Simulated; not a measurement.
**Point defect Li on the F site + F on the Li site (Li_F+F_Li) in rock-salt LiF**

Level of theory: PBE, PAW (plane waves to 420 eV). Cell: 64 sites, 2×2×2; final energies on a 2×2×2 shifted mesh. Sites at the start: the F site; Li 2.03 Å away. Charged cells carry a point-charge image correction with potential alignment at far atoms. Dielectric constants: PBE linear response of the host. Host gap at this level: 8.83 eV. Finite-size and sampling errors can reach tenths of an eV here. Levels are measured in PBE's own, too narrow, gap. Spin–orbit coupling is left out. Each state is the lowest found from its start.

Formation energies E_f are given with the Fermi level at the valence-band maximum. No atoms are exchanged, so E_f doesn't depend on chemical potentials.

In all three states the F atom placed on the Li site moved back to the F site on relaxation, so the name describes the start, and E_f isn't that of an antisite pair. What remains is an empty Li site with the displaced Li atom as an interstitial close by: a close Li Frenkel pair, to which the E_f at charge 0 belongs.

```
charge         moment (μB)  point group  largest move off a lattice site (Å)  image correction with alignment (eV)  E_f, F-rich (eV)  E_f, Li-rich (eV)
------  ------------------  -----------  -----------------------------------  ------------------------------------  ----------------  -----------------
+1*                    1.0            –                                 2.23                                     –                 –                  –
0       not spin-polarised           Cs                                 2.22                                  0.00              2.33               2.33
−1*                    1.0           Cs                                 2.24                                     –                 –                  –
```

* No formation energy is given for these states. At charge +1 holes occupy the valence band, so the carrier isn't localised at the defect. At charge −1 the added electron fills a level below the conduction band, and the nearby atoms relax differently than at charge 0, but the charge transition level lies too close to the conduction-band edge for this cell to place it.

Point groups are those of the whole cell at tolerances of 0.03 and 0.1 Å ("near" where only the looser one holds); none is given for unsettled states.

Flagged in the runs: a doubtful potential alignment, a strain field that reaches the edge of the cell.

All states together cost roughly 24 core-minutes.
